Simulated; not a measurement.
**Migration barriers: Be vacancy in BeSe (F-43m), charge state -2**

Defect: Be vacancy in BeSe (F-43m), charge state -2. All values below come from PBE, PAW (plane waves to 420 eV).

Settings: 64 host sites, the relaxed PBE lattice, the Γ point alone, smearing 0.01 eV, spin-restricted, no image-charge correction. Static, classical nuclei. The charge state is imposed; whether it is stable for some Fermi level was not computed. Forms of the defect that were not tried may lie lower.

Barriers: single points on a 2×2×2 k-point mesh shifted by half a step at the bands' geometries.

```
Route                                       Start site over the lowest site run (eV)  Hop (Å)  Forward barrier (eV)  Backward barrier (eV)                 Neighbours at the start                  Neighbours at the saddle                        Saddle order  Forward, on the band's own sampling (eV)
------------------------------------------  ----------------------------------------  -------  --------------------  ---------------------  --------------------------------------  ----------------------------------------  ----------------------------------  ----------------------------------------
a nearby Be atom hops onto the vacant site                                      0.00     3.58                  1.57                   1.57  Se at 2.17, Se at 2.25, 2 Se at 2.27 Å  Se at 2.10, 2 Se at 2.57, 2 Se at 2.59 Å  not checked, on a symmetry element                                      1.58
```

Paths come from climbing-image nudged elastic band runs.  A band can be held on a symmetry element, so unchecked saddle points there may be too high.

The whole set of runs took about 0.6 core-hours (a rough figure).
